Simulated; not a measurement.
Lattice thermal conductivity (direction average) of zinc blende SiC from a three-phonon Boltzmann calculation with natural isotopes, PBEsol density-functional theory (plane waves, PAW); third-order constants from a 128-atom supercell out to 5.0 Å, harmonic mesh 8×8×8, k mesh 8×8×8, scattering mesh 21×21×21. Another polymorph of this substance is known too; which is more stable was not tested here. Dynamical quadrupoles are not included, which affects long acoustic waves in this non-centrosymmetric crystal.

```tsv
T (K)	κ (W/m/K)
250	?
300	434
400	292
500	221
600	179
800	130
1000	103
```

Q: Fit a power law y = A x^b to κ (y) against T (x) over the rows shown, predict the withheld row, and say how far to trust it.

A: With u = ln x and v = ln y, the means are 6.317 and 5.306, Σ(u−ū)(v−v̄) = -1.168 and Σ(u−ū)² = 0.9830, so the slope is -1.19 and the intercept 12.81. The largest residual of the fit is 17. At x = 250 it predicts 518; the computed value is 573, so the extrapolation misses by -54.6 (-9.5 %). The form of the fit is imposed, not derived, and one withheld row is a single test of it.

Supercell, cutoff and meshes were set by a common rule and not converged for this crystal in particular.

Whether this phase is the stable one at each condition was not tested.

The program is an electronic-structure code.
